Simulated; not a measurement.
## One-dimensional Ce body, 1 atoms a period

All values below come from PBE (plane waves to 420 eV, PAW). Mesh 1×1×92. Collinear spin, started with parallel moments, and moments remain. One-dimensional cell, images about 11 Å apart. A hypothetical model. It keeps the symmetry and period of its start, so it need not be a minimum against all distortions. Pairing along the axis, which can open a gap, is among the distortions not tried. No Hubbard term is applied. Fermi–Dirac width 0.02 eV. Buckling under compression is shut out by symmetry and the short period.

- period along the axis (1 atoms) = 2.697 Å
- net spin moment = 1.53 μB a period
- PBE gap = none (under 0.01 eV)
- work function (PBE) = 3.05 eV
- axial stiffness dF/dε = 23 nN

```
CELL_PARAMETERS angstrom
     11.00000     0.00000     0.00000
      0.00000    11.00000     0.00000
      0.00000     0.00000     2.69712
ATOMIC_POSITIONS crystal
  Ce 0.50000 0.50000 0.00000
```
